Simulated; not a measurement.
Take CsPbBr₃ in the cubic perovskite structure (space group Pm-3m, No. 221; a = 5.8721 Å) as the base. Axes: x, y, z lie along the cube axes.

Modification: biaxial strain −2.29 %, plane normal [001], relaxed out of plane (Cartesian); in-plane vectors clamped, the third vector and the atoms free.

Levels (PAW): PBEsol (420 eV, no spin-orbit coupling); r2SCAN (500 eV, no spin-orbit coupling); HSE06 (420 eV, no spin-orbit coupling).

At the geometry relaxed with PBEsol, these levels gave the following band gaps, in shuffled order: (a) 1.10 eV, (b) 1.75 eV, (c) 1.54 eV.

**Question.** Match each gap to its level.

**Answer.** (a) PBEsol; (b) HSE06; (c) r2SCAN.

Single points use the geometry relaxed with PBEsol. The hybrid gap comes from the SCF mesh plus the semilocal run's edge points and a few special points and is an upper bound. With Pb present, leaving out spin-orbit coupling can change the band edges. Stability against distortions was not tested. Many cubic perovskites are stable only at high temperature; tilts and polar distortions were not tested. This is not the structure that CsPbBr3 has at room temperature and ambient pressure.
